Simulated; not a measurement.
Starting geometry of a relaxation of a model of amorphous zirconia (Zr₂₄O₄₈), as a machine-learned potential (CHGNet) and a short ab initio anneal left it, thermal displacements included (the thermostat lags, so the frame can be far hotter than the set 300 K). It is a model cell: composition and starting density were chosen by hand, and all elements were melted together.

```
ZrO2
1.0
    9.99170     0.00000     0.00000
    0.00000     9.99170     0.00000
    0.00000     0.00000     9.99170
Zr O
24 48
Direct
  0.08982   0.19461   0.15894
  0.95863   0.47384   0.98758
  0.80274   0.53231   0.36939
  0.40718   0.07871   0.10734
  0.72262   0.23254   0.13839
  0.32904   0.40176   0.05939
  0.41732   0.87701   0.58844
  0.43073   0.70848   0.19832
  0.74369   0.67967   0.06041
  0.68238   0.91795   0.29877
  0.35888   0.49016   0.64156
  0.00969   0.85193   0.06661
  0.26490   0.66210   0.85777
  0.32827   0.21918   0.42948
  0.89243   0.15676   0.81993
  0.19125   0.88843   0.34529
  0.94163   0.09993   0.43362
  0.66696   0.22495   0.53594
  0.04918   0.37833   0.60274
  0.13452   0.55710   0.28864
  0.76889   0.82908   0.63964
  0.21199   0.08070   0.83412
  0.72847   0.50591   0.75114
  0.53063   0.23361   0.82349
  0.94707   0.27738   0.04429
  0.23754   0.39945   0.49805
  0.35828   0.02930   0.43704
  0.47038   0.34314   0.50784
  0.85603   0.01403   0.70485
  0.57871   0.88409   0.65837
  0.88087   0.23689   0.57774
  0.33446   0.52979   0.23005
  0.19422   0.82099   0.93199
  0.71798   0.28469   0.75479
  0.58081   0.79735   0.08814
  0.14527   0.49805   0.97146
  0.69340   0.32521   0.32107
  0.83087   0.85726   0.15880
  0.53088   0.12797   0.65767
  0.03485   0.93413   0.46550
  0.54166   0.47305   0.75005
  0.60352   0.07058   0.21041
  0.12312   0.98795   0.18379
  0.72669   0.12624   0.96256
  0.28641   0.73444   0.41467
  0.65178   0.60557   0.24737
  0.72137   0.48126   0.55150
  0.74988   0.70635   0.79267
  0.11846   0.19607   0.40341
  0.88100   0.13191   0.22617
  0.74019   0.04962   0.45609
  0.38609   0.68632   0.67967
  0.17273   0.51394   0.72926
  0.09572   0.20620   0.74030
  0.13967   0.38251   0.19396
  0.99205   0.49264   0.44590
  0.82601   0.76016   0.45971
  0.33947   0.29764   0.80443
  0.33197   0.21997   0.23808
  0.26666   0.96569   0.69255
  0.10521   0.74328   0.22084
  0.00521   0.02905   0.95074
  0.25016   0.20354   0.01845
  0.35517   0.88619   0.18209
  0.52505   0.84303   0.37006
  0.91536   0.53366   0.19897
  0.74094   0.49067   0.98071
  0.51357   0.32514   0.06814
  0.40736   0.61561   0.99242
  0.94134   0.44424   0.77453
  0.41544   0.04834   0.90957
  0.94126   0.69879   0.98260
```

Computed with PBE, scalar-relativistic without spin-orbit coupling (plane waves to 420 eV, PAW). Sampling: the zone centre alone; Fermi-Dirac width 0.02 eV; no spin polarisation. The cell may change its volume and shape.

Bonds are counted up to Zr-Zr 3.41 Å, Zr-O 2.80 Å, O-O 1.58 Å. Two cations that share two anions don't count as bonded, nor two that share one unless they lie closer than Zr-Zr 3.32 Å.

Question: What does the relaxation do?

Answer: The energy falls by 173 meV/atom in 36 steps, and the largest force component goes from 4.55 to 0.026 eV/Å. The calculation finished and met its thresholds. The volume changes by -2.6 %, to 971.3 Å³ (the energy change holds a step of up to some meV/atom where a fresh plane-wave basis is taken at the new cell). Stress components of up to 0.1 GPa stay. Mean coordination at one set of cut-offs (metal atoms count anions alone where O, N, F or Cl are present): Zr 6.25 to 6.33, O 3.12 to 3.17.

Question: How do the atoms move (Å, apart from the cell's own change and a common shift)?

Answer: 
```csv
atom,dx,dy,dz
O39,-0.29,-0.25,-1.41
O48,0.64,-0.29,-0.84
O27,-0.72,-0.30,0.62
O61,-0.36,-0.77,-0.47
O60,0.52,-0.49,0.60
O35,-0.36,0.62,0.52
O66,-0.77,-0.24,-0.21
O58,0.20,-0.54,-0.60
Zr2,0.49,0.37,0.54
O43,-0.68,-0.30,0.24
O49,0.14,-0.49,-0.56
Zr8,-0.03,0.27,0.65
O64,-0.35,0.39,0.47
O34,-0.17,-0.46,-0.43
Zr21,0.39,0.35,-0.27
Zr5,0.21,0.52,-0.07
O31,0.32,0.29,-0.30
O30,0.48,0.13,0.18
O57,-0.39,-0.02,-0.32
O45,-0.37,-0.27,-0.18
O59,0.45,0.14,0.12
O29,0.30,-0.15,0.33
O70,-0.29,-0.37,-0.02
Zr20,0.18,-0.18,0.39
Zr16,-0.27,0.18,0.34
O44,0.05,0.45,-0.02
O40,-0.34,-0.10,0.27
O36,0.41,0.11,-0.14
Zr4,0.38,-0.04,0.20
O72,-0.39,-0.12,-0.15
O65,-0.06,-0.16,0.39
O68,-0.07,-0.24,-0.34
O50,0.08,0.40,0.10
O41,-0.11,-0.35,0.20
O42,0.26,0.32,-0.01
O67,-0.34,0.00,-0.18
Zr19,0.06,0.23,0.30
Zr18,-0.16,0.24,-0.25
O46,-0.22,0.29,0.09
Zr7,0.35,0.09,0.11
O71,0.31,0.04,0.20
O62,0.14,0.29,0.18
O25,-0.07,0.29,-0.20
Zr24,0.19,-0.07,0.30
O53,0.22,0.18,-0.21
Zr1,-0.17,-0.21,-0.23
Zr11,0.19,-0.30,0.00
Zr22,0.33,0.06,0.10
Zr13,0.20,0.25,-0.12
O56,-0.02,0.33,0.03
Zr9,-0.26,-0.15,0.13
O38,-0.21,-0.15,-0.15
O52,0.25,-0.13,-0.12
O26,-0.21,-0.19,0.00
O33,-0.26,0.03,0.10
O28,-0.01,0.24,-0.13
Zr6,0.07,0.16,0.21
Zr3,-0.15,0.15,0.15
O37,0.12,0.18,0.13
Zr17,0.00,0.22,-0.07
Zr15,-0.01,0.17,0.07
O47,-0.17,-0.06,-0.01
Zr10,0.06,-0.16,-0.07
Zr12,-0.03,-0.03,-0.17
O63,0.00,-0.15,0.09
O51,0.13,-0.06,-0.04
O69,0.05,-0.06,-0.12
O32,0.11,0.05,0.08
Zr14,0.06,-0.12,0.05
O55,-0.08,0.01,-0.07
Zr23,0.03,-0.09,0.01
O54,0.02,0.02,0.02
```
